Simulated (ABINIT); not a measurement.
Parameter sweep on Ag2O (Pn-3m, 6 atoms in the cell)

```
CELL_PARAMETERS angstrom
      4.75399     0.00000     0.00000
      0.00000     4.75399     0.00000
      0.00000     0.00000     4.75399
ATOMIC_POSITIONS crystal
  Ag 0.25000 0.25000 0.75000
  Ag 0.25000 0.75000 0.25000
  Ag 0.75000 0.75000 0.75000
  Ag 0.75000 0.25000 0.25000
  O  0.00000 0.00000 0.00000
  O  0.50000 0.50000 0.50000
```

Base run A: PBE, PAW (JTH v2.0 PBE PAW) (ABINIT), self-consistent single point.

Its settings: pseudos = [Ag.GGA_PBE-JTH.xml, O.GGA_PBE-JTH.xml]; ecut = 48 Ry; pawecutdg = 96 Ry; pawxcdev = 0; ixc = 11; occopt = 6; tsmear = 0.05 eV; ngkpt = 5 5 5; nshiftk = 1; shiftk = 0 0 0; potentials = JTH v2.0 PBE PAW; nband = 36; kptopt = 1; nstep = 50; tolvrs = 1e-11.

The starting cell comes from a database of computed structures (which also holds hypothetical and non-ambient phases and stackings), without a prior relaxation at this level. The run gives no clean gap (levels at the Fermi energy touch, overlap or are partly filled at this smearing), which alone does not show that the compound is a metal.

ΔF is the free energy per atom less that of run A. 

Run A gave: pressure (GPa) 2.86.

Runs:
- B: lattice scaled by 0.97
- C: lattice scaled by 0.97; ecut: 48 Ry → 28 Ry; pawecutdg: 96 Ry → 56 Ry
- D: lattice scaled by 0.985
- E: lattice scaled by 0.985; ecut: 48 Ry → 28 Ry; pawecutdg: 96 Ry → 56 Ry
- F: lattice scaled by 1.015
- G: lattice scaled by 1.015; ecut: 48 Ry → 28 Ry; pawecutdg: 96 Ry → 56 Ry
- H: lattice scaled by 1.03
- I: lattice scaled by 1.03; ecut: 48 Ry → 28 Ry; pawecutdg: 96 Ry → 56 Ry

Problem. What does run I change against A?

Solution. The free energy rises by 142 meV/atom and the pressure goes from 2.86 to -9.42 GPa.

Problem. What does run C change against A?

Solution. The free energy goes up by 215 meV/atom and the pressure goes from 2.86 to 5.05 GPa.

Problem. What does run G change against A?

Solution. The free energy goes up by 133 meV/atom and the pressure goes from 2.86 to -7.04 GPa.

```csv
run,ΔF (meV/atom),pressure (GPa)
A,0.00,2.86
B,73.7,12.65
C,215.0,5.05
D,25.5,7.18
E,165.0,0.03
F,-6.5,-0.55
G,133.5,-7.04
H,2.7,-3.22
I,142.2,-9.42
```
